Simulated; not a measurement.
CsSnI3: response to strain

Consider CsSnI3 in the cubic perovskite structure (space group Pm-3m, No. 221).

```
CsSnI3
1.0
    6.22511     0.00000     0.00000
    0.00000     6.22511     0.00000
    0.00000     0.00000     6.22511
Cs Sn I
1 1 3
Direct
  0.00000   0.00000   0.00000
  0.50000   0.50000   0.50000
  0.00000   0.50000   0.50000
  0.50000   0.50000   0.00000
  0.50000   0.00000   0.50000
```

Cartesian axes are those of the cell as printed.

Strains are applied to the cell and any free atomic positions relax; under biaxial strain the out-of-plane vector relaxes too; under stress the whole cell relaxes.

Method: plane-wave PAW DFT at the r2SCAN level (unnamed code 500 eV), no spin-orbit coupling, earlier PAW set.

| case | gap character | space group | volume per atom |
|---|---|---|---|
| base | direct at R | Pm-3m (No. 221) | 48.25 Å³ |
| biaxial strain −1.65 %, plane normal [001], relaxed out of plane | direct at A | P4/mmm (No. 123) | 46.87 Å³ |
| biaxial strain −0.17 %, plane normal [001], relaxed out of plane | direct at A | P4/mmm (No. 123) | ? |
| biaxial strain +1.55 %, plane normal [111], relaxed out of plane | direct at T | R-3m (No. 166) | 48.89 Å³ |
| isotropic strain −5.83 % | – | Pm-3m (No. 221) | 40.29 Å³ |
| uniaxial stress, 2 GPa tension along z | direct at A | P4/mmm (No. 123) | 51.14 Å³ |
| tensor shear ε_yz = −1.15 % | direct at T | Cmmm (No. 65) | 48.24 Å³ |
| tensor shear ε_xy = −3.72 % | direct at T | Cmmm (No. 65) | 48.18 Å³ |
| uniaxial stress, 0.5 GPa tension along x | direct at A | P4/mmm (No. 123) | 48.75 Å³ |

Question: Complete the table.

Answer: 
- biaxial strain −0.17 %, plane normal [001], relaxed out of plane, volume per atom: 48.12 Å³

Spin-orbit coupling, missing from the scalar runs, can matter with I. Beyond what the load breaks, stability against distortions was not tested. All final runs are without spin polarisation. Many cubic perovskites are stable only at high temperature; tilts and polar distortions were not tested. Labels are those of the standard path for the cell's own space group.
